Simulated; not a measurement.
The starting structures come from a database of crystals and need not be the phases stable at ambient conditions.

 Where the default PAW files enter, the runs use the earlier of the program's two default sets.

Consider the following.

```xyz
6
Lattice="3.2409 0.0000 0.0000 0.0000 4.7880 0.0000 0.0000 0.0000 4.8666" Properties=species:S:1:pos:R:3 pbc="T T T"
Sn     1.6204     2.3940     2.4333
Sn     0.0000     0.0000     0.0000
O      0.0000     3.3906     1.5624
O      0.0000     1.3974     3.3042
O      1.6204     0.9966     0.8709
O      1.6204     3.7914     3.9957
```

Space group of this cell: Pnnm. The cell is taken as given; by r2SCAN its mean pressure is -8.3 GPa.

The current runs along the normal of the first two printed vectors. All runs by the program, plane waves and PAW, without spin-orbit coupling; the base is r2SCAN.

| run | mean pressure (GPa) | gap (eV) | mid-gap κ (1/Å) |
|---|---|---|---|
| base | -8.3 | 1.41 | 0.163 |
| all lengths scaled by 0.98 | 4.0 | ___ | ___ |
| all lengths scaled by 1.02 | -17.2 | 0.83 | 0.121 |
| lda in place of r2scan | -11.5 | 0.69 | 0.115 |
| lengths across the current scaled by 0.98, ions clamped | 0.0 | 1.92 | 0.199 |
| lengths across the current scaled by 1.02, ions clamped | -14.9 | 0.95 | 0.128 |
| lengths along the current scaled by 0.97, ions clamped | -3.2 | ___ | ___ |
| lengths along the current scaled by 1.03, ions clamped | -12.6 | ___ | ___ |
| pbesol in place of r2scan | -6.4 | 0.73 | 0.117 |

Complete the blanks.


- all lengths scaled by 0.98, gap (eV): 2.10
- all lengths scaled by 0.98, mid-gap κ (1/Å): 0.209
- lengths along the current scaled by 0.97, ions clamped, gap (eV): 1.67
- lengths along the current scaled by 0.97, ions clamped, mid-gap κ (1/Å): 0.178
- lengths along the current scaled by 1.03, ions clamped, gap (eV): 1.19
- lengths along the current scaled by 1.03, ions clamped, mid-gap κ (1/Å): 0.150
